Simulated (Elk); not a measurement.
## Several settings converged on Cd (P-3m1, 2 atoms in the cell)

```xyz
2
Lattice="1.4855 -2.5730 0.0000 1.4855 2.5730 0.0000 0.0000 0.0000 5.6031" Properties=species:S:1:pos:R:3 pbc="T T T"
Cd     1.4855     0.8577     1.4508
Cd     1.4855    -0.8577     4.2024
```

Base method: PBE, all-electron FP-LAPW, Elk's shipped species files, APW+lo basis with extra local orbitals in Elk.

Base settings: xctype = 20; rgkmax = 7.5; swidth = 0.00367493 Ha; ngridk = 5 5 2; gmaxvr = 16 1/bohr; nxlo = 2; lorbcnd = true; lmaxi = 2; maxscl = 100.

**The setting lmaxapw**

The mesh stays at the base's, so the ladder's end is converged at best in this setting alone.

Only quantities that move along the ladder and can be compared are tabulated.

```csv
lmaxapw,free energy less the last step's (meV/atom)
6,-31.76
7,-13.37
9,-0.96
10,-0.14
12,0.00
14,0.00
```

Coarsest lmaxapw that holds the free energy within 0.5 meV/atom of the last step, with all finer ones: 10; the step before is off by 0.96 meV/atom.

**The setting lmaxo**

The mesh stays at the base's, so the ladder's end is converged at best in this setting alone.

Only quantities that move along the ladder and can be compared are tabulated.

```csv
lmaxo,free energy less the last step's (meV/atom)
3,6.13
4,1.27
5,0.54
7,0.11
8,0.00
```

Coarsest lmaxo that holds the free energy within 1 meV/atom of the last step, with all finer ones: 5; the step before is off by 1.3 meV/atom.

On the base run: the starting cell has typed, rounded lattice constants, without a prior relaxation at this level. Its lattice was rescaled by up to half a per cent. One atom was moved a little off its site on purpose. Values depend on the basis (sphere radii, cutoffs, local orbitals), which need not be converged. Without a gap this mesh is coarse (it stands for a supercell whose shortest vector is 11 Å).
